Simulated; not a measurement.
# BaAg2GeS4: response to strain

Start from BaAg2GeS4 (space group I-42m, No. 121).

```yaml
crystal:
  lattice:
    - [-3.36319, 3.36319, 4.02520]
    - [3.36319, -3.36319, 4.02520]
    - [3.36319, 3.36319, -4.02520]
  atoms:
    - { symbol: Ge, position: [0.50000, 0.50000, 0.00000] }
    - { symbol: Ag, position: [0.75000, 0.25000, 0.50000] }
    - { symbol: Ag, position: [0.25000, 0.75000, 0.50000] }
    - { symbol: S, position: [0.53375, 0.53375, 0.38351] }
    - { symbol: S, position: [0.46625, 0.84976, 0.00000] }
    - { symbol: S, position: [0.15024, 0.15024, 0.61649] }
    - { symbol: S, position: [0.84976, 0.46625, 0.00000] }
    - { symbol: Ba, position: [0.00000, 0.00000, 0.00000] }
```

Cartesian axes are those of the cell as printed.

Strains are applied to the cell and any free atomic positions relax.

Computed with PBEsol (PAW, spin-orbit coupling left out).

Notes on the quantities. energy relative to the base: free energy F.

```csv
uniaxial strain ε_zz (%),energy relative to the base (meV/atom)
-3,3.5
-2.25,1.9
-1.5,0.8
-0.75,?
0,0.0
```

Question: Fit ΔE = Aε² + Bε³ (ε in %) to the rows shown and predict the withheld row.

Answer: Least squares on the printed values gives A = 0.329 and B = -0.020 meV/atom (largest residual 0.0 meV/atom); this predicts 0.2 meV/atom, and the run gives 0.2 meV/atom, in agreement.

Whether these cells are dynamically stable was not tested.
